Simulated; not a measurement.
Defect calculation: Al on the Si site + Na interstitial in alpha quartz

The numbers are results of PBE, PAW (plane waves to 420 eV), not measurements. Details: 72-site cell; 2×2×2 Γ-centred k-points; start: the Si site; void 2.52 Å away; not converged in cell size; relaxed from one start, so a lower configuration may exist; flagged in the runs: a host whose relaxation on this sampling wasn't shown to rest.

Neighbours after relaxation, in Å: of the Al atom: O 1.72, O 1.73, O 1.77, O 1.78, Na 2.91; of the Na atom: O 2.19, O 2.24, O 2.35, O 2.39, O 2.63, O 2.66.

| charge | moment (μB) | point group | largest move off a lattice site (Å) |
|---|---|---|---|
| 0 | not spin-polarised | C1 | 0.41 |

Point groups are those of the whole cell at tolerances of 0.03 and 0.1 Å ("near" where only the looser one holds); none is given for unsettled states.

Flagged in the runs: a host whose relaxation on this sampling wasn't shown to rest.
